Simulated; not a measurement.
Start of a relaxation of (Ge)11/(CuCl)7 zinc blende (110) superlattice on CuCl:

```xyz
36
Lattice="3.8354 0.0000 0.0000 0.0000 5.4238 0.0000 0.0000 0.0000 36.6984" Properties=species:S:1:pos:R:3 pbc="T T T"
Ge     0.0000     0.0000     0.0000
Ge     1.9177     1.3560     0.0000
Ge     1.9177     2.7119     2.1159
Ge     0.0000     4.0679     2.1159
Ge     0.0000     0.0000     4.2317
Ge     1.9177     1.3560     4.2317
Ge     1.9177     2.7119     6.3476
Ge     0.0000     4.0679     6.3476
Ge     0.0000     0.0000     8.4634
Ge     1.9177     1.3560     8.4634
Ge     1.9177     2.7119    10.5793
Ge     0.0000     4.0679    10.5793
Ge     0.0000     0.0000    12.6951
Ge     1.9177     1.3560    12.6951
Ge     1.9177     2.7119    14.8109
Ge     0.0000     4.0679    14.8109
Ge     0.0000     0.0000    16.9268
Ge     1.9177     1.3560    16.9268
Ge     1.9177     2.7119    19.0426
Ge     0.0000     4.0679    19.0426
Ge     0.0000     0.0000    21.1585
Ge     1.9177     1.3560    21.1585
Cu     1.9177     2.7119    23.1753
Cl     0.0000     4.0679    23.1753
Cu     0.0000     0.0000    25.0930
Cl     1.9177     1.3560    25.0930
Cu     1.9177     2.7119    27.0107
Cl     0.0000     4.0679    27.0107
Cu     0.0000     0.0000    28.9284
Cl     1.9177     1.3560    28.9284
Cu     1.9177     2.7119    30.8462
Cl     0.0000     4.0679    30.8462
Cu     0.0000     0.0000    32.7639
Cl     1.9177     1.3560    32.7639
Cu     1.9177     2.7119    34.6816
Cl     0.0000     4.0679    34.6816
```

Method: PBE (plane waves to 420 eV, PAW). Scalar-relativistic, without spin–orbit coupling. Its k-point mesh 8×6×1, Fermi–Dirac width 0.01 eV.

Held fixed: cell quantities a, b, angles; free forces relaxed under 0.02 eV/Å.

What does it relax into, and how much energy is released?

The energy falls by 1.499 eV, and the end has space group Pmm2, which the start had and the run cannot lower.

```xyz
36
Lattice="3.8354 0.0000 0.0000 0.0000 5.4238 0.0000 0.0000 0.0000 37.1000" Properties=species:S:1:pos:R:3 pbc="T T T"
Ge     0.0000     0.0205     0.3468
Ge     1.9177     1.4221    -0.1342
Ge     1.9177     2.3874     2.1871
Ge     0.0000     3.8682     2.2521
Ge     0.0000    -0.2831     4.3703
Ge     1.9177     1.1706     4.3345
Ge     1.9177     2.4214     6.4637
Ge     0.0000     3.8695     6.4770
Ge     0.0000    -0.2905     8.5871
Ge     1.9177     1.1551     8.5782
Ge     1.9177     2.4180    10.6950
Ge     0.0000     3.8656    10.6950
Ge     0.0000    -0.2905    12.8030
Ge     1.9177     1.1551    12.8119
Ge     1.9177     2.4214    14.9263
Ge     0.0000     3.8695    14.9131
Ge     0.0000    -0.2831    17.0198
Ge     1.9177     1.1706    17.0556
Ge     1.9177     2.3874    19.2030
Ge     0.0000     3.8682    19.1380
Ge     0.0000     0.0205    21.0433
Ge     1.9177     1.4221    21.5243
Cu     1.9177     2.8671    23.3184
Cl     0.0000     4.3106    23.5375
Cu     0.0000     0.3254    25.3364
Cl     1.9177     1.6939    25.4386
Cu     1.9177     3.0732    27.3334
Cl     0.0000     4.4302    27.3189
Cu     0.0000     0.3439    29.2451
Cl     1.9177     1.7112    29.2451
Cu     1.9177     3.0732    31.1568
Cl     0.0000     4.4302    31.1713
Cu     0.0000     0.3254    33.1537
Cl     1.9177     1.6939    33.0515
Cu     1.9177     2.8671    35.1717
Cl     0.0000     4.3106    34.9527
```
